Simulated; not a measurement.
A 49-atom cell of Cl interstitial in hcp Os, charge 0, off equilibrium (a step of a relaxation). Method: PBE, PAW (plane waves to 420 eV). 4×4×4 shifted k-points, no spin polarisation. The relaxation began from host sites. No random moves were made, so the site's symmetry is held. Other starts of this defect can end lower.

```
49
Lattice="8.263 0.000 0.000 0.000 9.541 0.000 0.000 0.000 8.693" Properties=species:S:1:pos:R:3 pbc="T T T"
Os    -0.054     1.631     1.050
Os     0.014     3.171     3.272
Os     1.103     0.611     3.067
Os     1.304     4.024     1.049
Os     0.022     1.570     5.456
Os     0.000     3.183     7.579
Os     1.301     0.742     7.737
Os     1.404     3.979     5.445
Os    -0.026     6.359     1.069
Os    -0.020     7.898     3.264
Os     1.325     5.615     3.260
Os     1.365     8.648     1.049
Os    -0.003     6.354     5.425
Os    -0.019     7.942     7.583
Os     1.371     5.582     7.586
Os     1.373     8.766     5.449
Os     2.754     1.597     1.105
Os     2.754     3.545     3.070
Os     4.406     0.611     3.067
Os     4.204     4.024     1.049
Os     2.754     1.596     5.951
Os     2.754     3.287     7.735
Os     4.208     0.742     7.737
Os     4.104     3.979     5.445
Os     2.754     6.368     1.056
Os     2.754     7.952     3.261
Os     4.183     5.615     3.260
Os     4.143     8.648     1.049
Os     2.754     6.378     5.421
Os     2.754     7.942     7.585
Os     4.138     5.582     7.586
Os     4.136     8.766     5.449
Os     5.562     1.631     1.050
Os     5.494     3.171     3.272
Os     6.886     0.867     3.289
Os     6.886     3.954     1.059
Os     5.486     1.570     5.456
Os     5.509     3.183     7.579
Os     6.886     0.799     7.588
Os     6.886     3.950     5.423
Os     5.535     6.359     1.069
Os     5.528     7.898     3.264
Os     6.886     5.536     3.249
Os     6.886     8.751     1.058
Os     5.511     6.354     5.425
Os     5.528     7.942     7.583
Os     6.886     5.540     7.578
Os     6.886     8.751     5.419
Cl     2.754     1.613     3.871
```

### Question
Which atoms (counted from 1) feel the largest forces, and how much energy is released by the end of this relaxation?

### Answer

```csv
atom,Fx,Fy,Fz,size (eV/Å)
Os21,0.00,-0.03,-0.88,0.88
Os18,0.00,-0.36,0.13,0.38
Os3,0.16,0.18,0.18,0.30
Os19,-0.16,0.18,0.18,0.30
```
Relaxation lowers the energy by 0.037 eV.
